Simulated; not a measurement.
The starting structures come from a database of crystals and need not be the phases stable at ambient conditions.

 Where the default PAW files enter, the runs use the earlier of the program's two default sets.

By PBEsol, the system below comes out a metal.

Here is the system:

```yaml
crystal:
  lattice:
    - [3.92517, 0.00000, 0.00000]
    - [-1.96259, 3.39930, 0.00000]
    - [0.00000, 0.00000, 5.01505]
  atoms:
    - { symbol: Co, position: [0.66667, 0.33333, 0.25000] }
    - { symbol: Co, position: [0.33333, 0.66667, 0.75000] }
    - { symbol: Co, position: [0.00000, 0.00000, 0.50000] }
    - { symbol: Co, position: [0.00000, 0.00000, 0.00000] }
    - { symbol: Ge, position: [0.33333, 0.66667, 0.25000] }
    - { symbol: Ge, position: [0.66667, 0.33333, 0.75000] }
```

Space group of this cell: P6_3/mmc. The cell is strained (lengths across the current scaled by 0.98, ions clamped); by PBEsol its mean pressure is -0.5 GPa.

Signs of the converged moments (0: under 0.4 μB), in the order of the atoms: 0 0 0 0 0 0.

The current flows along the normal of the first two printed cell vectors, the (001) (indices of the unstrained crystal) plane of the conventional cell. No spin-orbit coupling; the value is a mean over 0.1 eV about the Fermi level. The run is spin-polarised; it started from ferromagnetic moments on Co, which vanished, so the value is for a non-magnetic state, which was not compared with magnetic ones.

### Question
Predict the ballistic conductance per area from PBEsol run with an electronic-structure code.

### Answer
0.76 × 10¹⁵ S/m² for both spins.
